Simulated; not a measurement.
## SiC (model structure, started from the PtS type, P4₂/mmc, No. 131, 4 atoms in the cell): properties by level of theory

| level (code) | lattice parameter a (Å) | c axis length (Å) | formation enthalpy (eV/atom) |
|---|---|---|---|
| PBE | … | 4.960 | … |
| PBEsol | 2.976 | 4.932 | 0.857 |
| PBE-D3(BJ) | 2.969 | 4.933 | 0.870 |

### Question
Some entries are withheld; supply them.

### Answer

- PBE, lattice parameter a (Å): 2.995
- PBE, formation enthalpy (eV/atom): 0.926

The program's density-functional and Hartree–Fock values are scalar-relativistic unless marked +SOC, with PAW data made under PBE.

Computed values are for the static lattice.

A model structure was made by putting elements into a prototype or built by hand; it is no filed structure, need not be a known phase, and can be a saddle point held by its symmetry.
